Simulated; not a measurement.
A 2x2 cell of the 1x1 (0001) surface of WC-type MoN (cut with top plane Mo), relaxed from a rattled start

These are PBE (plane waves to 420 eV, PAW) values and carry that method's errors.

Slab: 28 atoms, 8.5 Å thick at the start (thin: gaps and levels are the slab's own); k 6x6x1, smearing 0.1 eV, dipole-corrected; 12 atoms held, the rest relaxed; no spin, no spin-orbit, no U.

The work function of the top face is 4.87 eV. The energy released by relaxation is 0.38 eV and the energy gained against the symmetric clean supercell is 0.000 eV. The cost comes out as around 9 core-minutes (rough).
